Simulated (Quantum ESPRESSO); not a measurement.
A self-consistent single point of HRh (Fm-3m, 2 atoms in the cell) with Quantum ESPRESSO.

Method: LDA (PZ), GBRV 1.5 ultrasoft (LDA) pseudopotentials (plane waves; Quantum ESPRESSO).

```
CELL_PARAMETERS angstrom
      0.00000     2.02254     2.02254
      2.02254     0.00000     2.02254
      2.02254     2.02254     0.00000
ATOMIC_POSITIONS crystal
  H  0.50000 0.50000 0.50000
  Rh 0.00000 0.00000 0.00000
```
Moments meant for the start (each program seeds them in its own way; μB, in the order of the atoms H Rh): 0.0 1.0.

Reference input (self-consistent single point, DFT, LDA (PZ), plane waves, GBRV 1.5 ultrasoft (LDA) pseudopotentials): ecutwfc = 40 Ry; ecutrho = 320 Ry; occupations = smearing; smearing = gauss; degauss = 0.0073499 Ry; nspin = 2; potentials = {H: h_lda_v1.4.uspp.F.UPF, Rh: rh_lda_v1.4.uspp.F.UPF}; K_POINTS = automatic 12 12 12 0 0 0; conv_thr = 1e-10 Ry; mixing_beta = 0.4. This run's input differs from it in these lines:

```diff
@@ -16,3 +16,3 @@
     smearing = 'gauss',
-    degauss = 0.0073499,
+    degauss = 0.00147,
     nspin = 2,
@@ -35,3 +35,3 @@
 K_POINTS automatic
-12 12 12  0 0 0
+10 10 10  0 0 0
```

The program printed (abridged):

```
     Self-consistent Calculation

     iteration #  1     ecut=    40.00 Ry     beta= 0.40

     negative rho (up, down):  2.783E-02 2.659E-02

     total energy              =    -172.35025700 Ry
     estimated scf accuracy    <       0.59379748 Ry

     total magnetization       =     0.52 Bohr mag/cell
     absolute magnetization    =     0.54 Bohr mag/cell

     iteration #  2     ecut=    40.00 Ry     beta= 0.40

     negative rho (up, down):  2.703E-02 2.723E-02

     total energy              =    -172.48996514 Ry
     estimated scf accuracy    <       0.00824839 Ry

     total magnetization       =     0.64 Bohr mag/cell
   [... lines left out ...]

     iteration # 54     ecut=    40.00 Ry     beta= 0.40

     negative rho (up, down):  2.619E-02 2.785E-02

     total energy              =    -172.49225804 Ry
     estimated scf accuracy    <          2.7E-10 Ry

     total magnetization       =     0.37 Bohr mag/cell
     absolute magnetization    =     0.38 Bohr mag/cell

     iteration # 55     ecut=    40.00 Ry     beta= 0.40

     negative rho (up, down):  2.619E-02 2.785E-02

     Magnetic moment per site  (integrated on atomic sphere of radius R)
     atom   1 (R=0.292)  charge=  1.2905  magn= -0.0011
     atom   2 (R=0.292)  charge= 10.8746  magn=  0.3069
     End of self-consistent calculation

     the Fermi energy is    18.2265 ev

!    total energy              =    -172.49225804 Ry
     estimated scf accuracy    <          2.8E-11 Ry
     smearing contrib. (-TS)   =      -0.00002650 Ry
     internal energy E=F+TS    =    -172.49223154 Ry

     total magnetization       =     0.37 Bohr mag/cell
     absolute magnetization    =     0.38 Bohr mag/cell

     convergence has been achieved in  55 iterations

     negative rho (up, down):  2.619E-02 2.785E-02

     Forces acting on atoms (cartesian axes, Ry/au):

     atom    1 type  1   force =     0.00000000    0.00000000    0.00000000
     atom    2 type  2   force =    -0.00000000   -0.00000000   -0.00000000

     Total force =     0.000000     Total SCF correction =     0.000000

     negative rho (up, down):  2.619E-02 2.785E-02
          total   stress  (Ry/bohr**3)                   (kbar)     P=     -154.70
  -0.00105161  -0.00000000  -0.00000000         -154.70       -0.00       -0.00
  -0.00000000  -0.00105161  -0.00000000           -0.00     -154.70       -0.00
  -0.00000000  -0.00000000  -0.00105161           -0.00       -0.00     -154.70

   JOB DONE.
```

The run converged in 55 iterations. Against the reference run the free energy rises by 9.2 meV/atom, the pressure goes from -15.76 to -15.47 GPa and the size of the net moment goes from 0.00 to 0.18 μB/atom. Smearing width and k-mesh were changed together, so these shifts can't be put down to either alone. With so narrow a smearing, a 10 × 10 × 10 mesh may sample the Fermi surface of this metal too coarsely: the small moment may be an artefact of the mesh and is no evidence that HRh is magnetic. Part of the rise in free energy is the smaller smearing term (-TS).

The starting cell comes from a database of computed structures (which also holds hypothetical and non-ambient phases and stackings), without a prior relaxation at this level. Its lattice was rescaled by up to half a per cent. With one magnetic atom in the cell only a parallel order is possible. With a pressure of about -15 GPa the cell is away from its equilibrium volume at this level.

Cost on one core of a shared machine: roughly 60 s.
